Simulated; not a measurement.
Structures of equal composition on the (113) surface of silicon: 1 pair of surface atoms bonded, Ge on all surface atoms, H on every dangling bond; 1 pair of surface atoms bonded, Ge on all atoms bonded under the surface atoms, H on every dangling bond. The slabs share one bottom face, and each structure is named by its start. These are constructed structures in small cells; real faces may alloy, dewet or reconstruct in larger ones, and not all known structures of the face are among them. Slabs of about 17 Å, Fermi-Dirac smearing of 0.025 eV. Bottom of the slabs: bonded like the top but all silicon, without Ge, H on every dangling bond, free. Relaxed from the named starts with such symmetry as they have, on meshes of like density; energies extrapolated to zero smearing; spin only where a row says so; no spin-orbit coupling, no U. Brackets mark spin-polarised runs, whose order is one that fits the cell. Where a second, spin-polarised start was run, the lower counts.

Method: PBE (plane waves to 420 eV, PAW).

Problem. Order them by energy per 1x1 cell (lowest first) at the level PBE.

Solution. 1 pair of surface atoms bonded, Ge on all atoms bonded under the surface atoms, H on every dangling bond (0.000 eV, gap 1.01 eV on the mesh), 1 pair of surface atoms bonded, Ge on all surface atoms, H on every dangling bond (0.174 eV, gap 1.02 eV on the mesh)
